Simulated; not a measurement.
Take PbSe in the rock salt structure (space group Fm-3m, No. 225; a = 6.178 Å) as the base. Axes: x, y, z lie along the cube axes.

The values are results of r2SCAN (PAW, no SOC), not measurements.

For the base:

The band gap is 0.66 eV and the electron mass is 0.19 mₑ along k, 0.14 mₑ across (at L).

Modification: tensile biaxial strain of 3.29 % in the plane normal to [111], as in epitaxy on a mismatched substrate; the out-of-plane cell vector and the atoms relax.

### Question
Predict the new in-plane stress.

### Answer
The mean in-plane stress (compression positive) is -2.2 GPa.

### Question
What does the calculation give for the out-of-plane strain after the change?

### Answer
The out-of-plane strain is -3.45 %.

### Question
How does this affect the band gap?

### Answer
The band gap decreases by 0.31 eV to 0.35 eV and turns from direct to indirect: the strain splits the L points, with the conduction band edge at the one along [111] and the valence band edge at the others.

### Question
What does the calculation give for the electron mass after the change?

### Answer
The electron mass becomes 0.25 mₑ along k, 0.14 mₑ across (at the L point along [111], called T in the strained crystal) (base: 0.19 mₑ along k, 0.14 mₑ across (at L)).

Spin-orbit coupling, missing from the scalar runs, is strong with Pb and would narrow the gap at L markedly. Masses are band curvatures over ±0.01 Å⁻¹ around the edge. Along k means along the line from Γ to the band edge. No phonon test of stability was made.
